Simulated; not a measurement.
Base system: a 24-atom supercell of P in the black-P type structure (space group Cmce, No. 64; a = 3.350 Å, b = 9.898 Å, c = 3.827 Å; layered, stacked along the Cartesian y axis) at its relaxed geometry. At this level the cell collapses along c and the host comes out a metal, whereas real black phosphorus has a clearly longer c axis and is a semiconductor; the results below hold for the collapsed host.

The values are results of PBEsol-D3(BJ)/PAW, spin-orbit coupling left out, not measurements.

For the base:

```
Item       Result
--------  -------
Pressure  0.0 GPa
```

Now apply this change: a neutral Cu on a P site, atoms relaxed at fixed cell, starting from a slightly rattled geometry.

Problem. How does this affect the largest displacement of a host atom from its site in the perfect cell, pressure and shift of the substituted atom off its lattice site?

Solution. The largest displacement of a host atom from its site in the perfect cell amounts to 0.17 Å; the pressure goes from zero to -1.1 GPa; the shift of the substituted atom off its lattice site is 0.26 Å.

In so small a cell the defect repeats every few ångströms: this is an ordered compound, not a dilute defect. All final runs are without spin polarisation. The defect cell is not spin-polarised.
